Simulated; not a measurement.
Na interstitial in zinc-blende BN (start: void with 4N nearest; 64-site cell, 2×2×2 shifted sampling). Level of theory: PBE, PAW (plane waves to 420 eV). Total energies of the localised charge states, counted from that of charge +1, and their image corrections (point charge with alignment); the host's valence-band maximum lies at 11.049 eV on the cells' energy zero and its gap is 4.46 eV.

```json
[
 {"charge": "+1", "moment (μB)": "not spin-polarised", "E − E(first) (eV)": "0.000", "correction (eV)": "0.702"},
 {"charge": "0", "moment (μB)": "1.0", "E − E(first) (eV)": "15.634", "correction (eV)": "0.000"}
]
```

Problem. Derive the transition levels above the valence-band maximum and say which of them are thermodynamic.

Solution. A level is the Fermi energy at which two charges have equal formation energy: ε(q/q′) = [E(q′) + corr(q′) − E(q) − corr(q)] / (q − q′) − E_VBM.
ε(+1/0) = [(15.634 + 0.000) − (0.000 + 0.702)] / 1 − 11.049 = 3.88 eV
Thermodynamic levels at least 0.1 eV inside the gap: (+1/0) at 3.88 eV. They hold to tenths of an eV in this cell. Charges with a result: +1, 0. Others weren't obtained, and one of them could lie lower, also by skipping a charge. The geometries come from one start. Flagged in the runs: a doubtful potential alignment.
